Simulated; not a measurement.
# A computed series for Li2Se: response to strain

Start from Li₂Se in the anti-fluorite structure (space group Fm-3m, No. 225).

```yaml
crystal:
  lattice:
    - [0.00000, 2.97241, 2.97241]
    - [2.97241, 0.00000, 2.97241]
    - [2.97241, 2.97241, 0.00000]
  atoms:
    - { symbol: Li, position: [0.25000, 0.25000, 0.25000] }
    - { symbol: Li, position: [0.75000, 0.75000, 0.75000] }
    - { symbol: Se, position: [0.00000, 0.00000, 0.00000] }
```

Cartesian axes are those of the cell as printed.

Strains are applied to the cell and any free atomic positions relax.

Level of theory: PBEsol, PAW, cutoff 420 eV, spin-orbit coupling left out.

Candidates:
(a) uniaxial strain ε_zz = −3.00 %
(b) uniaxial strain ε_zz = +2.50 %
(c) uniaxial strain ε_zz = +3.00 %
(d) uniaxial strain ε_zz = +0.50 %
(e) uniaxial strain ε_zz = +1.00 %

Before the change:

The smallest direct gap comes out as 3.36 eV.

Task: Order them by smallest direct gap, lowest first.

Result: (c) uniaxial strain ε_zz = +3.00 % (3.20 eV), (b) uniaxial strain ε_zz = +2.50 % (3.23 eV), (e) uniaxial strain ε_zz = +1.00 % (3.31 eV), (d) uniaxial strain ε_zz = +0.50 % (3.33 eV), (a) uniaxial strain ε_zz = −3.00 % (3.43 eV)

Whether these cells are dynamically stable was not tested.
